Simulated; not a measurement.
The reference is Sn (space group I4_1/amd, No. 141; a = 5.886 Å, c = 3.184 Å).

Calculations: r2SCAN (plane waves to 500 eV, PAW, spin-orbit coupling left out).

One change was made to it. Results:

The density rises by 3.56 g/cm³ to 10.71 g/cm³; the band gap stays zero.

Which change produced these results?
(A) Sn → Mo
(B) Sn → Pb
(C) Sn → Si

B, Sn → Pb. For comparison, the density in the other runs: Sn → Mo gives 9.56 g/cm³; Sn → Si gives 3.06 g/cm³.

No phonon test of stability was made. As relaxed here, Pb and Mo are hypothetical phases, not in the database extracts checked. For Si in this form, whether it has been made was not checked. The final runs are not spin-polarised. This is not the structure that Si has at room temperature and ambient pressure.

The program is an electronic-structure code.
